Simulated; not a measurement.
```
CELL_PARAMETERS angstrom
      4.06417     0.00000     0.00000
      0.00000     5.74176     0.00000
      0.00000     0.00000    32.23673
ATOMIC_POSITIONS crystal
  Be 0.00000 0.96641 0.99838
  Te 0.50000 0.21175 0.00067
  Be 0.50000 0.46670 0.06129
  Te 0.00000 0.71358 0.06129
  Be 0.00000 0.96641 0.12420
  Te 0.50000 0.21175 0.12191
  Zn 0.50000 0.50519 0.18530
  Se 0.00000 0.75753 0.18309
  Zn 0.00000 0.00911 0.24649
  Se 0.50000 0.25808 0.24821
  Zn 0.50000 0.50931 0.31077
  Se 0.00000 0.75875 0.30972
  Zn 0.00000 0.00879 0.37270
  Se 0.50000 0.25802 0.37324
  Zn 0.50000 0.50879 0.43592
  Se 0.00000 0.75826 0.43562
  Zn 0.00000 0.00861 0.49847
  Se 0.50000 0.25793 0.49858
  Zn 0.50000 0.50862 0.56129
  Se 0.00000 0.75804 0.56129
  Zn 0.00000 0.00861 0.62411
  Se 0.50000 0.25793 0.62400
  Zn 0.50000 0.50879 0.68666
  Se 0.00000 0.75826 0.68696
  Zn 0.00000 0.00879 0.74988
  Se 0.50000 0.25802 0.74934
  Zn 0.50000 0.50931 0.81181
  Se 0.00000 0.75875 0.81286
  Zn 0.00000 0.00911 0.87609
  Se 0.50000 0.25808 0.87437
  Zn 0.50000 0.50519 0.93728
  Se 0.00000 0.75753 0.93949
```

Level of theory: PBE (plane waves to 420 eV, PAW). No spin–orbit coupling; with elements this heavy it can move edges by tenths of an eV. Its k-point mesh 6×4×1, Fermi–Dirac width 0.01 eV.

This cell holds two materials in layers. Name them, and give its gap.

A (110) superlattice of 3 layers of BeTe and 13 of ZnSe (both in the zinc blende type), in-plane lattice that of GaAs; the cell holds Be3Te3Zn13Se13; the substrate's cell, relaxed on its own mesh, departs from cubic by 0.1 %.
The strain of bulk BeTe held on this lattice, in plane and along the normal is +1.48 and +1.38 %, then -0.61 % and the PBE gap of the superlattice over the mesh and listed points off it comes out as 1.01 eV.
